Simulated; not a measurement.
Start from a 12-atom supercell of PbBrF (space group P4/nmm, No. 129; a = 4.146 Å, c = 7.558 Å) at its relaxed geometry.

The values are results of DFT with PBEsol, PAW potentials and a 420 eV plane-wave cutoff, no SOC, not measurements.

For the base:

| Quantity | Result |
|---|---|
| Pressure | 0.0 GPa |
| Mean distance from the defect site to its nearest host atoms | 3.17 Å |

Now apply this change: a neutral I on a Br site, atoms relaxed at fixed cell, starting from a slightly rattled geometry.

Tabulated Pauling electronegativity and covalent radius: Br 2.96, 1.20 Å; I 2.66, 1.39 Å.

Task: Predict the new pressure.

Result: The pressure goes from zero to 1.9 GPa.

Task: What does the calculation give for the largest displacement of a host atom from its site in the perfect cell after the change?

Result: The largest displacement of a host atom from its site in the perfect cell comes out as 0.06 Å.

Task: What does the calculation give for the mean distance from the defect site to its nearest host atoms after the change?

Result: The mean distance from the defect site to its nearest host atoms goes up by 0.07 Å to 3.24 Å.

Other magnetic orders, which the real material may have, were not ruled out. In so small a cell the defect repeats every few ångströms: this is an ordered compound, not a dilute defect. Seeded moments were not kept for I on a Br site. The defect cell is spin-polarised and ends with 0.0 μB.
